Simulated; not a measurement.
Relaxed 54-atom cells of (Al,In)As in the zinc blende type, of low symmetry and near-random order, with the end members in the same type and cell. Here −b is the interaction parameter Ω of a regular solution. Left out are ordered and sheared cells and those that changed their type; one cell stands for each fraction.

All values below come from PBE (plane waves to 420 eV, PAW). Spin–orbit coupling is left out; PBE gaps are too small against experiment.

| cell | fraction of In | mixing enthalpy (meV a mixed site) |
|---|---|---|
| AlAs | 0 | 0 |
| Al17In10As27 | 0.3704 | withheld |
| Al7In20As27 | 0.7407 | 25 |
| Al5In22As27 | 0.8148 | 21 |
| InAs | 1 | 0 |

Q: Fit y = y0 + (y1 − y0) x − b x (1 − x), with y0 and y1 the end rows to the rows shown by least squares, with x the second column and y the third, and predict the withheld row.

A: The fit gives b = -134, with a root-mean-square miss of 0.5 on the rows shown. At x = 0.3704 it predicts 31; the run gives 32, a miss of -1.
